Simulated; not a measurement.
Consider a periodic stack without vacuum, hcp Ti (0 0 1) on Si0.75Ge0.25, ordered (1 1 1), Sb on 2 of 4 substrate sites at each interface (film strained to the substrate, started from cuts of the bulks and a machine-learned relaxation; slabs Ge8Sb4Si28 and Ti28, which can lie off the formulas): substrate slab Ge8Sb4Si28, film Ti28, surface cells [[0, 1], [-2, 0]] and [[-3, -1], [-2, -3]], film strained by +0.6 and +0.6 %, outermost planes Si/GeSi and Ti/Ti as cut, which need not be the usual terminations and can put a slab off its formula. Its start:

```xyz
68
Lattice="7.8244 0.0000 0.0034 3.9120 6.7760 0.0090 -0.3134 -0.5378 24.9163" Properties=species:S:1:pos:R:3 pbc="T T T"
Ge     2.7438     2.6676     2.1310
Ge     4.4192     6.2094     1.5929
Ge     6.0274     5.2825     5.0756
Ge     4.1274     1.8606     5.0396
Ge     5.9996     0.7671     8.1734
Ge     7.9653     4.1463     8.1996
Ge     2.0900     3.0678    11.6847
Ge     4.0496     6.5159    11.4031
Sb     5.7854     5.2471    14.6792
Sb     3.9346     1.7000    14.8104
Si     6.0767     3.3749     1.7621
Si     7.8333     6.2196     1.7939
Sb     6.0948     0.8012     1.0343
Sb     8.5215     3.8662     0.7014
Si     4.1296     3.8920     0.5746
Si     2.4292     0.8062     0.6361
Si     9.9656     5.3017     4.9734
Si     7.9580     1.8544     4.9478
Si     2.1159     3.0123     4.3863
Si     4.1071     6.3804     4.1138
Si     7.9961     6.3463     4.1749
Si     6.0748     3.0611     4.1403
Si     2.0865     0.7975     8.2470
Si     4.0181     4.1665     8.2596
Si     5.9562     5.3160     7.4982
Si     4.0180     1.9263     7.4624
Si     7.9803     1.8698     7.3523
Si     9.9479     5.2752     7.3636
Si     5.9832     3.0466    11.3392
Si     7.9776     6.3963    11.3836
Si     5.9625     0.8048    10.5830
Si     7.9608     4.1570    10.6337
Si     4.0224     4.1845    10.6664
Si     2.1536     0.8306    10.6523
Si    10.1039     5.5690    14.7826
Si     7.8392     2.1400    14.9304
Si     1.9391     3.3170    14.2699
Si     3.9135     6.8594    13.8024
Si     8.1173     6.1017    13.7266
Si     6.0067     2.8439    13.6835
Ti     7.1373     0.1796    16.6617
Ti     4.2442     0.7260    17.3422
Ti     8.3761     4.6945    16.3360
Ti     5.8622     5.7932    17.3185
Ti     6.1231     2.8877    16.6540
Ti     3.4702     4.0244    16.5739
Ti     1.5688     1.9649    16.8876
Ti     5.9815     1.3234    19.1969
Ti     3.0045     2.4290    19.1953
Ti     7.3137     6.0463    19.5202
Ti     0.7474     0.3405    19.2393
Ti     4.9779     4.1576    19.1630
Ti    10.1196     5.2848    18.7441
Ti     7.9590     3.3815    18.8659
Ti     6.7986     0.1769    21.6232
Ti     4.0955     1.0852    21.4147
Ti     9.0086     4.9628    21.2320
Ti     5.7669     5.9382    22.0066
Ti     6.2770     3.0842    21.2071
Ti     3.7384     3.9343    21.8097
Ti     1.2454     1.9043    21.2396
Ti     5.4833     2.0798    23.8300
Ti     2.5596     2.0628    23.7152
Ti     4.0195    -0.4646    23.8474
Ti     0.1919     0.5964    23.9902
Ti     5.7286     4.7139    24.5886
Ti    10.4861     5.0207    23.9797
Ti     7.9277     3.5458    22.9962
```

The start was prepared with a machine-learned potential, and the result is one local minimum, with the in-plane cell held and forces under 0.04 eV/Å; the film can end far from its bulk form.

Computed with PBE (plane waves to 420 eV, PAW). No spin–orbit coupling; the runs are not spin-polarised. Its k-point mesh 4×4×1, Fermi–Dirac width 0.05 eV.

### Question
Predict the relaxed interface.

### Answer
| Property | Value |
|---|---|
| period | 24.59 Å |
| heights between the facing outermost atoms of the two slabs at the two interfaces (negative where the slabs overlap in height) | -0.07 and -0.09 Å |
| Si–Ti contacts across the interfaces within 1.22 times the sum of covalent radii | 32, mean 2.73 Å |
| Sb–Ti contacts across the interfaces within 1.22 times the sum of covalent radii | 20, mean 2.92 Å |
| Ge–Ti contacts across the interfaces within 1.22 times the sum of covalent radii | 4, mean 2.77 Å |
